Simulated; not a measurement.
Consider a (001) superlattice of 5 double layers of MgS and 11 of ZnSe (both in the zinc blende type), in-plane lattice that of Ge; the cell holds Mg5S5Zn11Se11; its two interfaces are unlike, and offsets are their mean (MgS held in this type, which need not be the stable form). Offsets are the edge of ZnSe less that of MgS.

Methods: PBE (plane waves to 420 eV, PAW); r2SCAN (plane waves to 500 eV, PAW); HSE06 (plane waves to 420 eV, PAW). Geometries and values that name no level are of the first. Scalar-relativistic, without spin–orbit coupling; PBE gaps are too small against experiment. Its k-point mesh 6×6×1, Fermi–Dirac width 0.01 eV. HSE06 ran on meshes of its own (5×5×4); its edges and gaps are taken over the mesh and over extra points off it, mostly where PBE has its edges.

Task: Predict its period, gap and band alignment.

Result: 
| Property | Value |
|---|---|
| period | 45.32 Å |
| in-plane lattice vector | 4.078 Å |
| strain of bulk MgS held on this lattice, in plane and along the normal | +1.20 %, then -1.73 % |
| strain of bulk ZnSe held on this lattice, in plane and along the normal | +0.59 %, then -0.68 % |
| PBE gap of the superlattice over the mesh and listed points off it | 1.33 eV |
| r2SCAN gap of the superlattice over the mesh and listed points off it | 1.88 eV |
| valence offset, ZnSe less MgS (PBE) | +1.25 eV |
| valence offset, ZnSe less MgS (HSE06 edges on the PBE line-up) | +1.35 eV |
